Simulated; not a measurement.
Consider this model of liquid or glassy (it is in mid-quench) Ta₁₈O₄₀. The frame is taken from the quench, at a set temperature of 1885 K (mean kinetic temperature of the ramp that ends there 1996 K), run with the CHGNet potential and a short-range wall. O atoms were pushed apart under 1.9 Å during the dynamics, to hinder bonds among them. The volume is set by the preparation, not predicted. It is a model cell: composition and starting density were chosen by hand, and all elements were melted together. Formal charges leave 10 electrons over. Levels lie close to the Fermi energy in this frame, and no moments were tried. The stretch lasted under a few ps.

```yaml
crystal:
  lattice:
    - [9.35700, 0.00000, 0.00000]
    - [0.00000, 9.35700, 0.00000]
    - [0.00000, 0.00000, 9.35700]
  atoms:
    - { symbol: Ta, position: [0.24998, 0.58415, 0.21919] }
    - { symbol: Ta, position: [0.49779, 0.09865, 0.79649] }
    - { symbol: Ta, position: [0.86890, 0.12760, 0.54632] }
    - { symbol: Ta, position: [0.76237, 0.68115, 0.64846] }
    - { symbol: Ta, position: [0.12078, 0.26367, 0.67058] }
    - { symbol: Ta, position: [0.52809, 0.48817, 0.88923] }
    - { symbol: Ta, position: [0.50370, 0.97496, 0.47465] }
    - { symbol: Ta, position: [0.07852, 0.62260, 0.80336] }
    - { symbol: Ta, position: [0.13201, 0.81221, 0.47202] }
    - { symbol: Ta, position: [0.63266, 0.83473, 0.90078] }
    - { symbol: Ta, position: [0.03545, 0.86308, 0.14880] }
    - { symbol: Ta, position: [0.73516, 0.30318, 0.27220] }
    - { symbol: Ta, position: [0.64316, 0.68317, 0.24637] }
    - { symbol: Ta, position: [0.23513, 0.26803, 0.00854] }
    - { symbol: Ta, position: [0.93243, 0.00897, 0.82638] }
    - { symbol: Ta, position: [0.49733, 0.40944, 0.56058] }
    - { symbol: Ta, position: [0.19924, 0.18659, 0.37333] }
    - { symbol: Ta, position: [0.84522, 0.25681, 0.92834] }
    - { symbol: O, position: [0.54927, 0.35436, 0.36942] }
    - { symbol: O, position: [0.40400, 0.54313, 0.71883] }
    - { symbol: O, position: [0.63710, 0.85574, 0.12073] }
    - { symbol: O, position: [0.69304, 0.05755, 0.89953] }
    - { symbol: O, position: [0.14260, 0.74969, 0.67044] }
    - { symbol: O, position: [0.61222, 0.80142, 0.41672] }
    - { symbol: O, position: [0.57592, 0.75566, 0.71972] }
    - { symbol: O, position: [0.54353, 0.64728, 0.99303] }
    - { symbol: O, position: [0.82957, 0.82120, 0.81827] }
    - { symbol: O, position: [0.03269, 0.32107, 0.98315] }
    - { symbol: O, position: [0.91716, 0.55805, 0.66914] }
    - { symbol: O, position: [0.80183, 0.50227, 0.25454] }
    - { symbol: O, position: [0.32711, 0.83870, 0.41706] }
    - { symbol: O, position: [0.73288, 0.14906, 0.38530] }
    - { symbol: O, position: [0.43813, 0.61511, 0.25428] }
    - { symbol: O, position: [0.06841, 0.01742, 0.40920] }
    - { symbol: O, position: [0.45266, 0.30407, 0.99558] }
    - { symbol: O, position: [0.99264, 0.01438, 0.00467] }
    - { symbol: O, position: [0.66999, 0.52296, 0.55154] }
    - { symbol: O, position: [0.08258, 0.65256, 0.35403] }
    - { symbol: O, position: [0.00634, 0.71238, 0.96030] }
    - { symbol: O, position: [0.44294, 0.91744, 0.90804] }
    - { symbol: O, position: [0.38357, 0.10406, 0.37015] }
    - { symbol: O, position: [0.19679, 0.09173, 0.15206] }
    - { symbol: O, position: [0.15719, 0.43519, 0.78783] }
    - { symbol: O, position: [0.68650, 0.39995, 0.86122] }
    - { symbol: O, position: [0.22356, 0.78376, 0.17341] }
    - { symbol: O, position: [0.40408, 0.98703, 0.63706] }
    - { symbol: O, position: [0.88067, 0.79625, 0.55965] }
    - { symbol: O, position: [0.54041, 0.25821, 0.68237] }
    - { symbol: O, position: [0.05248, 0.06270, 0.65659] }
    - { symbol: O, position: [0.70562, 0.26218, 0.08784] }
    - { symbol: O, position: [0.25496, 0.51070, 0.03309] }
    - { symbol: O, position: [0.88430, 0.22634, 0.72575] }
    - { symbol: O, position: [0.27178, 0.16694, 0.82797] }
    - { symbol: O, position: [0.21898, 0.34489, 0.25407] }
    - { symbol: O, position: [0.01336, 0.27547, 0.45092] }
    - { symbol: O, position: [0.65217, 0.02263, 0.61015] }
    - { symbol: O, position: [0.87110, 0.78253, 0.19859] }
    - { symbol: O, position: [0.29022, 0.32501, 0.50631] }
```

Level of theory: PBE, scalar-relativistic without spin-orbit coupling (plane waves to 420 eV, PAW). Sampling: the zone centre alone; Fermi-Dirac width 0.1 eV; no spin polarisation. One k-point is coarse where levels lie close to the Fermi energy, as here: forces can move by some tenths of an eV/Å on a denser mesh.

Problem. What static pressure (without the ions' kinetic part) does the frame have on this sampling and cutoff?

Solution. 0.75 GPa

Problem. Predict the force on each atom.

Solution. 
```tsv
atom	Fx	Fy	Fz
Ta1	-1.28	-0.40	-0.02
Ta2	-0.69	-3.77	0.91
Ta3	0.70	-1.03	-1.28
Ta4	-1.34	0.08	-0.93
Ta5	-0.09	-0.17	-2.08
Ta6	-8.07	-1.58	-1.18
Ta7	-0.37	-1.27	-1.87
Ta8	-1.15	-2.56	-0.59
Ta9	0.73	1.24	-1.62
Ta10	-3.17	1.84	2.92
Ta11	0.62	0.31	-1.17
Ta12	-1.93	6.38	0.25
Ta13	1.37	2.81	-0.89
Ta14	-0.16	-0.35	3.46
Ta15	-1.99	-0.18	-3.93
Ta16	-1.78	1.06	-0.30
Ta17	0.34	-0.14	-2.63
Ta18	-0.15	1.13	1.35
O19	1.07	-0.26	-0.91
O20	2.28	-2.39	0.10
O21	-0.22	-2.52	0.74
O22	-0.37	-0.02	-1.16
O23	0.83	0.79	-0.76
O24	0.53	-1.35	-1.57
O25	0.99	-0.65	0.60
O26	1.70	1.57	1.63
O27	-0.99	-0.13	0.17
O28	-0.66	-0.77	0.91
O29	2.88	-1.05	3.51
O30	-2.40	0.60	0.21
O31	-2.11	-0.41	1.81
O32	0.42	-3.84	1.28
O33	2.70	-0.21	0.65
O34	-0.76	-2.85	-1.01
O35	-1.06	0.85	-1.56
O36	1.07	-0.36	3.51
O37	-0.84	-0.04	-0.21
O38	1.46	-0.16	1.07
O39	1.65	0.26	1.73
O40	1.05	1.40	-0.50
O41	1.97	-0.57	0.37
O42	0.28	2.61	-0.80
O43	0.01	0.27	-0.80
O44	5.55	-1.55	-0.85
O45	-0.37	-0.70	-1.18
O46	-1.74	0.76	2.46
O47	1.87	2.58	-3.13
O48	-0.33	2.00	-1.12
O49	1.26	-2.41	1.22
O50	0.49	-1.12	-0.28
O51	-0.14	-0.60	-0.35
O52	-0.91	1.67	-0.75
O53	-0.08	0.48	-0.22
O54	0.00	2.59	-2.41
O55	-0.57	-0.11	2.12
O56	1.98	1.61	0.58
O57	-0.69	-0.19	1.17
O58	0.61	0.85	3.34
```
(forces in eV/Å)
